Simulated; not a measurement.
Take MgTe in the wurtzite structure (space group P6_3mc, No. 186; a = 4.609 Å, c = 7.501 Å) as the base. Axes: x lies along a and z along c of the hexagonal cell.

Computed with an electronic-structure code, PBE, PAW, cutoff 420 eV, scalar-relativistic without spin-orbit coupling, earlier PAW set.

One thing is altered: tensor shear ε_xz = −3.26 % (engineering shear γ = -0.0652); the atoms relax in the strained cell.

Problem. Predict the stress tensor and what it implies for the stiffness.

Solution. Stress of the strained cell less that of the base (GPa, compression positive):
```
  -0.09    0.00    0.69
   0.00    0.01    0.00
   0.69    0.00    0.02
```

Then −Δσ/γ with γ = 2ε = -0.0652 gives secant stiffness values (nonlinear terms included at this strain): C55 ≈ 11 GPa.

As a check, the harmonic strain energy −½ V₀ Δσ:ε is 4.8 meV/atom; the computed energy rise is 4.8 meV/atom.

No phonon test of stability was made.
